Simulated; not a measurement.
**By hand: formation energy of BP (NiAs type, P6₃/mmc) from the elements**

Subject: the formation energy of BP (NiAs type, P6₃/mmc) from the elements. Reaction: B (R-3m) + P (black phosphorus) → BP (NiAs type). A negative value means that the right-hand side lies lower. The value is per atom of the solid.

BP (NiAs type, P6₃/mmc), 4 atoms in the cell; this is a structure built by hand that this text hasn't matched to a measured one. Conventional cell: a = b = 3.0272 Å, c = 5.0163 Å, α = β = 90.00°, γ = 120.00°.

Setting: static, neutral cells (PAW) whose structures rest at the PBE+D3(BJ) level. The program runs with its default PAW set. Other levels take these structures. The lattices are those relaxed with PBE+D3(BJ), so at other levels the solids can be strained.

Total energies of the cells in eV, at zero smearing width. They compare only within one column; the weights balance every element.

```csv
cell,atoms,weight,r2SCAN+D4
BP (NiAs type),4,+6,-1828.60386
B (R-3m),12,−1,-1879.72173
P (black phosphorus),4,−3,-3037.10579
```

r2SCAN+D4: 6 × (-1828.60386) − (-1879.72173) − 3 × (-3037.10579) = 19.416 eV; dividing by 24 atoms gives 0.81 eV/atom.

What follows from the r2SCAN+D4 value: A formula unit of BP has 2 atoms, so it forms with 0.8090 × 2 = 1.618 eV, or 156.1 kJ/mol at 96.485 kJ/mol per eV.
